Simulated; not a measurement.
**Te, alloy series**

Take Te (space group P3_121, No. 152; made of chains) as the base.

```
Te
1.0
    4.62355     0.00000     0.00000
   -2.31177     4.00411     0.00000
    0.00000     0.00000     5.90437
Te
3
Direct
  0.25344   0.00000   0.33333
  0.00000   0.25344   0.66667
  0.74656   0.74656   0.00000
```

The other end (x = 1) is Se (space group P3_121, No. 152; made of chains): 29.24 Å³/atom, gap 1.33 eV.

Se replaces a fraction x of Te; each row is one arrangement (x, atoms in the cell, starting space group or random), fully relaxed.

All numbers come from plane-wave PAW DFT at the r2SCAN level (unnamed code 500 eV), spin-orbit coupling left out, earlier PAW set.

Notes on the quantities. bowing parameter b of this ordering: Eg = [1−x] Eg[0] + x Eg[1] − b x [1−x]; gap character: in this cell's own zone, which can be folded.

```tsv
variant	volume per atom	bowing parameter b of this ordering	gap character
base	36.44 Å³	–	–
x(Se) = 0.167, 6 atoms, P1	35.08 Å³	-0.1 eV	indirect, k = (0.429, -1/2, 1/4) in the run's primitive reciprocal basis → k = (0.286, -1/2, 0) in the run's primitive reciprocal basis
x(Se) = 0.5, 6 atoms, P3_221	32.51 Å³	0.1 eV	indirect, M–K (60 % along) → A
x(Se) = 0.5, 6 atoms, C2	32.76 Å³	0.1 eV	indirect, Y₂ → C
x(Se) = 0.667, 6 atoms, P1	31.60 Å³	0.4 eV	indirect, k = (0.143, -1/2, 0) in the run's primitive reciprocal basis → k = (0.286, -1/2, 0) in the run's primitive reciprocal basis
```

These are small ordered cells, not random alloys; other orderings at the same x differ. With Te present, leaving out spin-orbit coupling can change the band edges. Whether these cells are dynamically stable was not tested. No dispersion term is included, though the crystal is made of layers, chains or molecules, so its spacings can come out too wide. Labels are those of the standard path for the cell's own space group.
